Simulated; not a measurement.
Start of a relaxation of (MgS)7/(ZnSe)7 zinc blende (110) superlattice on MgS (MgS held in this type, which need not be the stable form):

```yaml
crystal:
  lattice:
    - [4.02922, 0.00000, 0.00000]
    - [0.00000, 5.69814, 0.00000]
    - [0.00000, 0.00000, 28.37276]
  atoms:
    - { symbol: Mg, position: [0.00000, 0.00000, 0.00000] }
    - { symbol: S, position: [0.50000, 0.25000, 0.00000] }
    - { symbol: Mg, position: [0.50000, 0.50000, 0.07101] }
    - { symbol: S, position: [0.00000, 0.75000, 0.07101] }
    - { symbol: Mg, position: [0.00000, 0.00000, 0.14201] }
    - { symbol: S, position: [0.50000, 0.25000, 0.14201] }
    - { symbol: Mg, position: [0.50000, 0.50000, 0.21302] }
    - { symbol: S, position: [0.00000, 0.75000, 0.21302] }
    - { symbol: Mg, position: [0.00000, 0.00000, 0.28402] }
    - { symbol: S, position: [0.50000, 0.25000, 0.28402] }
    - { symbol: Mg, position: [0.50000, 0.50000, 0.35503] }
    - { symbol: S, position: [0.00000, 0.75000, 0.35503] }
    - { symbol: Mg, position: [0.00000, 0.00000, 0.42603] }
    - { symbol: S, position: [0.50000, 0.25000, 0.42603] }
    - { symbol: Zn, position: [0.50000, 0.50000, 0.49746] }
    - { symbol: Se, position: [0.00000, 0.75000, 0.49746] }
    - { symbol: Zn, position: [0.00000, 0.00000, 0.56931] }
    - { symbol: Se, position: [0.50000, 0.25000, 0.56931] }
    - { symbol: Zn, position: [0.50000, 0.50000, 0.64116] }
    - { symbol: Se, position: [0.00000, 0.75000, 0.64116] }
    - { symbol: Zn, position: [0.00000, 0.00000, 0.71302] }
    - { symbol: Se, position: [0.50000, 0.25000, 0.71302] }
    - { symbol: Zn, position: [0.50000, 0.50000, 0.78487] }
    - { symbol: Se, position: [0.00000, 0.75000, 0.78487] }
    - { symbol: Zn, position: [0.00000, 0.00000, 0.85672] }
    - { symbol: Se, position: [0.50000, 0.25000, 0.85672] }
    - { symbol: Zn, position: [0.50000, 0.50000, 0.92857] }
    - { symbol: Se, position: [0.00000, 0.75000, 0.92857] }
```

Calculation: PBE (plane waves to 420 eV, PAW). Spin–orbit coupling is left out. Its k-point mesh 6×4×1, Fermi–Dirac width 0.01 eV.

Held fixed: cell quantities a, b, angles; free forces relaxed under 0.02 eV/Å.

Problem. What does it relax into, and how much energy is released?

Solution. The energy falls by 0.139 eV, and the end has space group Pmm2, which the start had and the run cannot lower.

```yaml
crystal:
  lattice:
    - [4.02922, 0.00000, 0.00000]
    - [0.00000, 5.69814, 0.00000]
    - [0.00000, 0.00000, 28.34142]
  atoms:
    - { symbol: Mg, position: [0.00000, 0.01354, 0.00052] }
    - { symbol: S, position: [0.50000, 0.26119, 0.99960] }
    - { symbol: Mg, position: [0.50000, 0.51492, 0.07045] }
    - { symbol: S, position: [0.00000, 0.76389, 0.07139] }
    - { symbol: Mg, position: [0.00000, 0.01487, 0.14215] }
    - { symbol: S, position: [0.50000, 0.26492, 0.14174] }
    - { symbol: Mg, position: [0.50000, 0.51437, 0.21302] }
    - { symbol: S, position: [0.00000, 0.76427, 0.21302] }
    - { symbol: Mg, position: [0.00000, 0.01487, 0.28388] }
    - { symbol: S, position: [0.50000, 0.26492, 0.28429] }
    - { symbol: Mg, position: [0.50000, 0.51492, 0.35558] }
    - { symbol: S, position: [0.00000, 0.76389, 0.35464] }
    - { symbol: Mg, position: [0.00000, 0.01354, 0.42551] }
    - { symbol: S, position: [0.50000, 0.26119, 0.42643] }
    - { symbol: Zn, position: [0.50000, 0.48532, 0.49680] }
    - { symbol: Se, position: [0.00000, 0.73754, 0.49816] }
    - { symbol: Zn, position: [0.00000, 0.98464, 0.56982] }
    - { symbol: Se, position: [0.50000, 0.23709, 0.56894] }
    - { symbol: Zn, position: [0.50000, 0.48497, 0.64098] }
    - { symbol: Se, position: [0.00000, 0.73651, 0.64141] }
    - { symbol: Zn, position: [0.00000, 0.98548, 0.71302] }
    - { symbol: Se, position: [0.50000, 0.23707, 0.71302] }
    - { symbol: Zn, position: [0.50000, 0.48497, 0.78505] }
    - { symbol: Se, position: [0.00000, 0.73651, 0.78462] }
    - { symbol: Zn, position: [0.00000, 0.98464, 0.85621] }
    - { symbol: Se, position: [0.50000, 0.23709, 0.85709] }
    - { symbol: Zn, position: [0.50000, 0.48532, 0.92923] }
    - { symbol: Se, position: [0.00000, 0.73754, 0.92787] }
```
